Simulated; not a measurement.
**A F vacancy (surface) in a 3x3 cell of the 1x1 (100) surface of rock-salt LiF (cut with top plane F + Li)**

Host crystal: rock-salt LiF, with a band gap (PBE, scalar-relativistic without spin-orbit coupling).

All values below come from HSE06, at the PBE geometry and the start's symmetry (plane waves to 420 eV, PAW).

Slab: 71 atoms, 6.1 Å thick at the start (thin: gaps and levels are the slab's own); k 2x2x1, smearing 0.01 eV, dipole-corrected; single point; on the structure that PBE left under its start's symmetry; spin-polarised from one start with parallel moments (other orders not tried), ending with about 1.0 μB a cell; orders that need a larger cell were not tried, no spin-orbit, no U. The program's check for a lower electronic state was not made.

```yaml
formation energy against ½ F2(g) at the same level: 6.82 eV
gap_of_the_slab_on_its_k_mesh: 1.53 eV
highest_filled_level_below_the_top_vacuum_level: 2.76 eV
change_of_the_step_from_the_bottom_to_the_top_vacuum_level_against_the_clean_slab: 0.53 eV
magnetic_moment_of_the_cell: 1.00 μB
```
